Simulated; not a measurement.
For SnS (Cmcm, No. 63, 4 atoms in the cell; start mp-1379; a hypothetical, loosely packed structure with c much longer than a, not the measured high-temperature phase β-SnS, which is Cmcm too but has nearly equal a and c), LDA (plane waves, PAW) gives:…

```
Property                             Result
---------------------------  --------------
equilibrium volume per atom   27.93 Å³/atom
formation enthalpy           -0.360 eV/atom
```

### Question
What does PBEsol (PAW) give for the same quantities?

### Answer

- equilibrium volume per atom: 29.48 Å³/atom (grows by 5.5 %)
- formation enthalpy: -0.367 eV/atom (moves by -0.007 eV/atom)

Changes are worked out from the printed values.

Unless a cell is named, each level is at its own relaxed cell (LDA 27.93, PBEsol 29.48 Å³/atom).

Levels without +SOC leave out spin–orbit coupling, which shifts energies and cells of such heavy elements.

Caveats: the relaxation could not lower the start's symmetry, so the cell can be a saddle point above a distorted one (LDA, PBEsol). The program's density-functional and Hartree–Fock values are scalar-relativistic unless marked +SOC, with PAW data made under PBE.

A start named mp-… is a Materials Project structure, which need not be a measured phase.
